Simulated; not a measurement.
Starting structure for a constructed model of the (111)A surface of zinc-blende AlP, Al-terminated, 2x2 Si adatom at T4 (bottom of the slab: 3 H on 4 bottom sites).

```xyz
44
Lattice="7.7899 0.0000 0.0000 -3.8949 6.7462 0.0000 0.0000 0.0000 32.5000" Properties=species:S:1:pos:R:3 pbc="T T T"
P      0.0000     0.0000     9.4696
P      3.8949     0.0000     9.4696
P     -1.9475     3.3731     9.4696
P      1.9475     3.3731     9.4696
Al     1.9475     1.1244    10.2646
Al     5.8424     1.1244    10.2646
Al     0.0000     4.4975    10.2646
Al     3.8949     4.4975    10.2646
P      1.9475     1.1244    12.6498
P      5.8424     1.1244    12.6498
P      0.0000     4.4975    12.6498
P      3.8949     4.4975    12.6498
Al     0.0000     2.2487    13.4448
Al     3.8949     2.2487    13.4448
Al    -1.9475     5.6219    13.4448
Al     1.9475     5.6219    13.4448
P      0.0000     2.2487    15.8300
P      3.8949     2.2487    15.8300
P     -1.9475     5.6219    15.8300
P      1.9475     5.6219    15.8300
Al     0.0000     0.0000    16.6251
Al     3.8949     0.0000    16.6251
Al    -1.9475     3.3731    16.6251
Al     1.9475     3.3731    16.6251
P      0.0000     0.0000    19.0102
P      3.8949     0.0000    19.0102
P     -1.9475     3.3731    19.0102
P      1.9475     3.3731    19.0102
Al     1.9475     1.1244    19.8053
Al     5.8424     1.1244    19.8053
Al     0.0000     4.4975    19.8053
Al     3.8949     4.4975    19.8053
P      1.9475     1.1244    22.1904
P      5.8424     1.1244    22.1904
P      0.0000     4.4975    22.1904
P      3.8949     4.4975    22.1904
Al     0.0000     2.2487    22.9855
Al     3.8949     2.2487    22.9855
Al    -1.9475     5.6219    22.9855
Al     1.9475     5.6219    22.9855
H      0.0000     0.0000     8.0296
H      3.8949     0.0000     8.0296
H     -1.9475     3.3731     8.0296
Si     1.9475     1.1244    24.4704
```

Method: PBE (plane waves to 420 eV, PAW).

Slab: 44 atoms, 16.4 Å thick at the start with caps and adatoms; k 3x3x1, smearing 0.025 eV, dipole-corrected; 8 atoms held, the rest relaxed; start symmetry kept, larger cells not searched; spin-polarised, no spin-orbit, no U. Held atoms (counted from 1): 9, 10, 11, 12, 13, 14, 15, 16.

Question: Which atoms move most when this structure relaxes, how far, and what energy is gained?

Answer: the energy falls by 1.08 eV. In PBE it is, or lies within 0.01 eV a 1x1 cell of, the lowest of the 2 structures of its composition computed so far; subsurface sites and larger cells were not tried. Moves over a fifth of the largest (Å, atoms counted from 1):

```json
[
 {"atom": "P33", "Δx": "0.00", "Δy": "0.00", "Δz": "-0.37"},
 {"atom": "Al29", "Δx": "0.00", "Δy": "0.00", "Δz": "-0.30"},
 {"atom": "P4", "Δx": "0.00", "Δy": "0.00", "Δz": "-0.27"},
 {"atom": "Al40", "Δx": "0.00", "Δy": "0.00", "Δz": "0.19"},
 {"atom": "Si44", "Δx": "0.00", "Δy": "0.00", "Δz": "-0.17"},
 {"atom": "Al5", "Δx": "0.00", "Δy": "0.16", "Δz": "-0.01"},
 {"atom": "Al7", "Δx": "0.14", "Δy": "-0.08", "Δz": "-0.01"},
 {"atom": "Al8", "Δx": "-0.14", "Δy": "-0.08", "Δz": "-0.01"},
 {"atom": "H41", "Δx": "-0.02", "Δy": "0.01", "Δz": "0.15"},
 {"atom": "H42", "Δx": "0.02", "Δy": "0.01", "Δz": "0.15"},
 {"atom": "H43", "Δx": "0.00", "Δy": "-0.03", "Δz": "0.15"},
 {"atom": "P1", "Δx": "0.02", "Δy": "-0.01", "Δz": "0.13"},
 {"atom": "P2", "Δx": "-0.02", "Δy": "-0.01", "Δz": "0.13"},
 {"atom": "P3", "Δx": "0.00", "Δy": "0.03", "Δz": "0.13"},
 {"atom": "P34", "Δx": "0.00", "Δy": "-0.01", "Δz": "0.12"},
 {"atom": "P35", "Δx": "0.01", "Δy": "0.01", "Δz": "0.12"},
 {"atom": "P36", "Δx": "-0.01", "Δy": "0.01", "Δz": "0.12"},
 {"atom": "Al37", "Δx": "0.10", "Δy": "-0.06", "Δz": "-0.04"},
 {"atom": "Al38", "Δx": "-0.10", "Δy": "-0.06", "Δz": "-0.04"},
 {"atom": "Al39", "Δx": "0.00", "Δy": "0.11", "Δz": "-0.04"},
 {"atom": "Al30", "Δx": "0.00", "Δy": "0.01", "Δz": "0.08"},
 {"atom": "Al31", "Δx": "-0.01", "Δy": "-0.01", "Δz": "0.08"},
 {"atom": "Al32", "Δx": "0.01", "Δy": "-0.01", "Δz": "0.08"}
]
```

Path of the relaxation:

```json
[
 {"step": "1", "E − E_final (eV)": "1.084"},
 {"step": "2", "E − E_final (eV)": "0.208"},
 {"step": "3", "E − E_final (eV)": "0.010"},
 {"step": "4", "E − E_final (eV)": "0.001"},
 {"step": "5", "E − E_final (eV)": "0.000"},
 {"step": "6", "E − E_final (eV)": "0.000"}
]
```
